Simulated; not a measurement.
Unnamed-code run on Sr3P2 (Pm-3m, 5 atoms in the cell): self-consistent single point.

Method: PBEsol with spin-orbit coupling, PAW files made with PBE (plane waves; the unnamed code).

```
CELL_PARAMETERS angstrom
      5.67000     0.00000     0.00000
      0.00000     5.67000     0.00000
      0.00000     0.00000     5.67000
ATOMIC_POSITIONS crystal
  Sr 0.00000 0.50000 0.50000
  Sr 0.50000 0.00000 0.50000
  Sr 0.50000 0.50000 0.00000
  P  0.00000 0.00000 0.00000
  P  0.50000 0.50000 0.50000
```

Reference input (self-consistent single point, DFT, PBEsol, plane waves, PAW files made with PBE): kpoints.mp_grid.grid = 6 6 6; hamiltonian.xc = pbesol; hamiltonian.pseudopotentials = {kind: paw} (the program's default PAW files); scf.occupations.method = fermi_dirac; scf.occupations.width = 0.136 eV. This run's input differs from it in these lines:

Unnamed-code input:
```diff
@@ -16,3 +16,6 @@
   xc: pbesol
-  pseudopotentials: { paw: { folder: ./paw }, kind: paw }
+  pseudopotentials: { paw: { folder: ./paw }, kind: paw_fr }
+magnetization:
+  noncollinear: true
+  spin_orbit: true
 scf:
```

Output (repeated stretches shortened):

```
SCF iter   1: F=—  HF=-11962.779778 eV  |F-HF|=—  |Δ(HF+E_count)|=         —  Δρ=2.57e-2  dr2=3.95e0  dr2_m=0.00e0 (ungated)  ethr=3.10e-3  |M|=0.00e0 ∫|m|=0.00e0 μB  |m|>n=0.0e0 m-floor=0.0e0 τ_xc=0.0e0  β_m=0.30  ⟨swp⟩=15.1  Hψ=8898  notcnv=0  defer=8
all-band conjugate gradients solve this SCF's bands
automatic band count: the SCF goes on with 64 bands, as 52 were too few: the levels above may hold too much charge
preconditioner: auto → Kerker (q_TF=auto, 2.119 Å⁻¹)
   [... lines left out ...]
SCF iter   8: F=—  HF=-11961.778353 eV  |F-HF|=—  |Δ(HF+E_count)|=   8.41e-7  Δρ=7.50e-6  dr2=1.41e-7  dr2_m=0.00e0 (ungated)  ethr=5.49e-9  |M|=0.00e0 ∫|m|=0.00e0 μB  |m|>n=0.0e0 m-floor=0.0e0 τ_xc=0.0e0  β_m=0.98  ⟨swp⟩=2.2  Hψ=870  notcnv=0  defer=28
SCF iter   9: F=-11961.778353 eV  HF=-11961.778353 eV  |F-HF|=7.68e-10  |Δ(HF+E_count)|=   4.32e-8  Δρ=1.67e-6  dr2=3.46e-9  dr2_m=0.00e0 (ungated)  ethr=2.50e-10  |M|=0.00e0 ∫|m|=0.00e0 μB  |m|>n=0.0e0 m-floor=0.0e0 τ_xc=0.0e0  ⟨swp⟩=17.1  Hψ=3811  notcnv=0
SCF 1 converged in 9 iterations: F = -11961.778353 eV  dr2 = 3.46e-9
Magnetization: |M| = 0.0000 μB,  M = (+0.0000, +0.0000, +0.0000) μB
Absolute magnetization: 0.0000 μB (∫|m|)
  site 0: m = (+0.0000, +0.0000, +0.0000) μB, |m| = 0.0000 μB  (R = 1.17 Å)
  site 1: m = (+0.0000, +0.0000, +0.0000) μB, |m| = 0.0000 μB  (R = 1.17 Å)
  site 2: m = (+0.0000, +0.0000, +0.0000) μB, |m| = 0.0000 μB  (R = 1.17 Å)
  site 3: m = (+0.0000, +0.0000, +0.0000) μB, |m| = 0.0000 μB  (R = 1.65 Å)
  site 4: m = (+0.0000, +0.0000, +0.0000) μB, |m| = 0.0000 μB  (R = 1.17 Å)
Free energy (F): -11961.778353 eV
Internal energy: -11961.763782 eV  (E = F + TS)
E sigma→0 (E₀):  -11961.771067 eV
Entropy (-TS):   -0.014571 eV (-2.914 meV/atom)
Fermi energy:    5.526644 eV
--- Forces (eV/Å), atoms counted from 1 ---
  atom   1  Sr    -0.00000000     0.00000000    -0.00000000
   [... zero for the other atoms too ...]
--- Stress (GPa, compression-positive) ---
       -1.263847       0.000000       0.000000
       -0.000000      -1.263847       0.000000
        0.000000       0.000000      -1.263847
  P = ⅓ Tr σ = -1.2638 GPa (-12.638 kbar)
  The stress holds the Pulay correction. Without it, at fixed plane waves, as pw.x and ABINIT print it: P = -1.2731 GPa
```

The run converged in 9 iterations. Against the reference run the pressure stays at -1.26 GPa.

The starting cell comes from a database of computed structures (which also holds hypothetical and non-ambient phases and stackings), without a prior relaxation at this level. The unnamed code's pressure includes its estimate of the finite-basis (Pulay) stress. The run gives no clean gap (levels at the Fermi energy touch, overlap or are partly filled at this smearing), which alone does not show that the compound is a metal.

Cost on one core of a shared machine: roughly 40 s.
